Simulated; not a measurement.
Starting structure for the (211) surface of silicon in its 1x1 cell, relaxed from an ideal cut (the real face may reconstruct), outermost plane spacing 1.12 Å in the ideal cut, from a spin-polarised start.

```
CELL_PARAMETERS angstrom
      3.86787     0.00000     0.00000
      0.00000     9.47432     0.00000
      0.00000     0.00000    27.50000
ATOMIC_POSITIONS crystal
  Si 0.50000 0.33333 0.29699
  Si 0.50000 0.58333 0.29699
  Si 0.00000 0.66667 0.33759
  Si 0.00000 0.91667 0.33759
  Si 0.50000 0.00000 0.37819
  Si 0.50000 0.25000 0.37819
  Si 0.00000 0.33333 0.41880
  Si 0.00000 0.58333 0.41880
  Si 0.50000 0.66667 0.45940
  Si 0.50000 0.91667 0.45940
  Si 0.00000 0.00000 0.50000
  Si 0.00000 0.25000 0.50000
  Si 0.50000 0.33333 0.54060
  Si 0.50000 0.58333 0.54060
  Si 0.00000 0.66667 0.58120
  Si 0.00000 0.91667 0.58120
  Si 0.50000 0.00000 0.62181
  Si 0.50000 0.25000 0.62181
  Si 0.00000 0.33333 0.66241
  Si 0.00000 0.58333 0.66241
  Si 0.50000 0.66667 0.70301
  Si 0.50000 0.91667 0.70301
```

All values below come from PBE (plane waves to 420 eV, PAW).

Model: 22-atom slab, 11.2 Å thick at the start, 7x3x1 mesh, Fermi-Dirac 0.025 eV, dipole correction, all atoms relaxed; held to the start's symmetry, so lower structures may exist; spin-polarised from one start with parallel moments (other orders not tried), no spin-orbit, no U.

Q: Which atoms move most when this structure relaxes, how far, and what energy is gained?

A: the energy falls by 1.15 eV; like top atoms buckled by 0.7 Å. The run ends with a moment of 1.7 μB a cell, a value that depends on the mesh. Moves over a fifth of the largest (Å, atoms counted from 1):

```csv
atom,Δx,Δy,Δz
Si2,0.00,-0.44,0.56
Si21,0.00,0.44,-0.56
Si1,0.00,-0.24,-0.18
Si22,0.00,0.24,0.18
```

Path of the relaxation:

| step | E − E_final (eV) | largest force component (eV/Å) |
|---|---|---|
| 1 | 1.146 | 0.842 |
| 2 | 0.659 | 0.764 |
| 3 | 0.262 | 0.591 |
| 4 | 0.044 | 0.216 |
| 5 | 0.007 | 0.100 |
| 6 | 0.001 | 0.026 |
| 7 | 0.000 | 0.010 |
